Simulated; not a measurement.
A self-consistent single point of CsLuS2 (R3m, 4 atoms in the cell) with the unnamed code.

Level of theory: PBEsol, harder PAW files (source: dft) made with PBE (plane waves; the unnamed code).

```xyz
4
Lattice="1.9880 1.1478 8.0210 -1.9880 1.1478 8.0210 0.0000 -2.2956 8.0210" Properties=species:S:1:pos:R:3 pbc="T T T"
Cs     0.0000     0.0000     0.0500
Lu     0.0000     0.0000    12.0315
S      0.0000     0.0000    18.6268
S      0.0000     0.0000     5.4361
```

Reference input (self-consistent single point, DFT, PBEsol, plane waves, default PAW files made with PBE): basis.ecutwfc = 420 eV; kpoints.mp_grid.grid = 7 7 7; hamiltonian.xc = pbesol; hamiltonian.pseudopotentials = {kind: paw} (the program's default PAW files); scf.occupations.method = fixed. This run's input differs from it in these lines:

Unnamed-code input:
```diff
@@ -11,3 +11,3 @@
 basis:
-  ecutwfc: 420.0
+  ecutwfc: 375.0
 kpoints:
@@ -16,3 +16,3 @@
   xc: pbesol
-  pseudopotentials: { kind: paw }
+  pseudopotentials: { kind: paw, source: dft }
 scf:
```

Output, abridged:

```
SCF iter   1: F=—  HF=-22006.096226 eV  |F-HF|=—  |Δ(HF+E_count)|=         —  Δρ=3.04e-2  dr2=1.13e0  ethr=3.10e-3  ⟨swp⟩=10.0  Hψ=6917  notcnv=0  defer=122
all-band conjugate gradients solve this SCF's bands
preconditioner: auto → Resta (q_TF=auto, 2.360 Å⁻¹)
SCF iter   2: F=—  HF=-22005.815720 eV  |F-HF|=—  |Δ(HF+E_count)|=   2.81e-1  Δρ=1.82e-2  dr2=4.48e-1  ethr=2.45e-3  ⟨swp⟩=3.3  Hψ=2014  notcnv=0  defer=124
   [... lines left out ...]
SCF iter   7: F=—  HF=-22005.699769 eV  |F-HF|=—  |Δ(HF+E_count)|=   2.48e-5  Δρ=1.20e-4  dr2=1.54e-5  ethr=5.98e-7  ⟨swp⟩=3.1  Hψ=2917  notcnv=0  defer=131
SCF iter   8: F=—  HF=-22005.699767 eV  |F-HF|=—  |Δ(HF+E_count)|=   1.87e-6  Δρ=2.28e-5  dr2=1.02e-6  ethr=3.34e-8  ⟨swp⟩=3.1  Hψ=3047  notcnv=0  defer=130
SCF iter   9: F=—  HF=-22005.699767 eV  |F-HF|=—  |Δ(HF+E_count)|=   4.25e-7  Δρ=7.71e-6  dr2=1.02e-7  ethr=2.23e-9  ⟨swp⟩=2.9  Hψ=2455  notcnv=0  defer=130
SCF iter  10: F=-22005.699767 eV  HF=-22005.699767 eV  |F-HF|=1.64e-9  |Δ(HF+E_count)|=   2.36e-8  Δρ=2.49e-6  dr2=1.23e-8  ethr=2.17e-10  ⟨swp⟩=24.9  Hψ=12675  notcnv=0
SCF 1 converged in 10 iterations: F = -22005.699767 eV  dr2 = 1.23e-8
Free energy (F): -22005.699767 eV
Internal energy: -22005.699767 eV  (E = F + TS)
E sigma→0 (E₀):  -22005.699767 eV
Fermi energy:    7.617043 eV
--- Forces (eV/Å), atoms counted from 1 ---
  atom   1  Cs     0.00000000     0.00000000    -0.12663866
  atom   2  Lu    -0.00000000    -0.00000000     0.11964542
  atom   3  S     -0.00000000     0.00000000    -0.08650556
  atom   4  S      0.00000000    -0.00000000     0.09348823
--- Stress (GPa, compression-positive) ---
       -1.468090       0.000000      -0.000000
        0.000000      -1.468090      -0.000000
       -0.000000      -0.000000      -1.373198
  P = ⅓ Tr σ = -1.4365 GPa (-14.365 kbar)
  The stress holds the Pulay correction. Without it, at fixed plane waves, as pw.x and ABINIT print it: P = -80.6256 GPa
```

The run converged in 10 iterations. Against the reference run the pressure goes from -1.04 to -1.44 GPa, the largest force goes from 0.135 to 0.127 eV/Å and the gap on the mesh goes from 1.950 to 1.978 eV.

The starting cell comes from a database of computed structures (which also holds hypothetical and non-ambient phases and stackings), without a prior relaxation at this level. Its lattice was rescaled by up to half a per cent. One atom was moved a little off its site on purpose. Spin-orbit coupling is off. The unnamed code's pressure includes its estimate of the finite-basis (Pulay) stress. Without the estimate this run gives -80.63 GPa. The cutoff lies below the one recommended for these files.
